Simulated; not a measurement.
A calculation on BaF₂ (P6₃/mmc, No. 194, 6 atoms in the cell; start mp-8644; a measured phase of this formula has another space group) returned lattice constant a 4.357 Å, lattice parameter c 5.996 Å, cohesive energy 5.41 eV/atom.

Which level of theory produced these numbers?
(A) r²SCAN+rVV10
(B) PBE-D3(BJ)
(C) r²SCAN
(D) PBEsol

D, PBEsol

The others give: PBE-D3(BJ) 4.401 Å, 6.124 Å, 5.31 eV/atom; r²SCAN+rVV10 4.389 Å, 5.912 Å, 5.49 eV/atom; r²SCAN 4.402 Å, 6.010 Å, 5.35 eV/atom.

Unless a cell is named, each level is at its own relaxed cell (PBE-D3(BJ) 17.12, PBEsol 16.43, r²SCAN 16.81, r²SCAN+rVV10 16.44 Å³/atom).

Caveats: the relaxation could not lower the start's symmetry, so the cell can be a saddle point above a distorted one (PBE-D3(BJ), r²SCAN+rVV10, r²SCAN, PBEsol). The program's density-functional and Hartree–Fock values are scalar-relativistic unless marked +SOC, with PAW data made under PBE.

A start named mp-… is a Materials Project structure, which need not be a measured phase.
